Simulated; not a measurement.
# A computed series for BaTe: response to strain

Base system: BaTe in the rock salt structure (space group Fm-3m, No. 225; a = 7.064 Å). Axes: x, y, z lie along the cube axes.

Strains are applied to the cell and any free atomic positions relax; under biaxial strain the out-of-plane vector relaxes too.

Level of theory: DFT with PBE, PAW potentials and a 420 eV plane-wave cutoff, no spin-orbit coupling.

| biaxial strain, plane normal [001], relaxed out of plane (%) | out-of-plane strain (%) |
|---|---|
| 0 | 0.00 |
| 0.5 | -0.14 |
| 1 | -0.28 |
| 1.5 | ? |
| 2 | -0.57 |
| 2.5 | -0.70 |
| 3 | -0.84 |

### Question
Fit ε⊥ = −νε + γε² (strains in %) to the rows shown and predict the withheld row.

### Answer
Least squares on the printed values gives ν = 0.29 (the biaxial Poisson response) and γ = 0.002 (largest residual 0.01 %); this predicts -0.42 %, and the run gives -0.43 %, in agreement.

No phonon test of stability was made.
